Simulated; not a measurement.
System: L1₀ (CuAu-type) FePd. Method: PBE (PAW).

Run with plane-wave cutoff 520 eV, 20×20×16 k mesh (along the axes of the cell as run), Fermi–Dirac smearing 0.05 eV, spin-polarised with parallel moments, scalar-relativistic PAW data made under PBE.

The volume scan:

```csv
V (Å³/atom),E − E_lowest (meV/atom)
13.304,12.48
13.581,2.99
13.859,0.00
14.136,2.74
14.413,10.54
```

Question: Fit the third-order Birch–Murnaghan equation and give B0 and B′.

Answer: V0 = 13.859 Å³/atom, B0 = 166 GPa, B′ = 5.3 (fit to the energies at full precision).

Shape and atoms are relaxed at each volume.

Note: the bulk modulus comes from volumes at which shape and atoms were relaxed.

Static lattice: no zero-point or thermal effects.

It cost very roughly 17 core-minutes of CPU time.
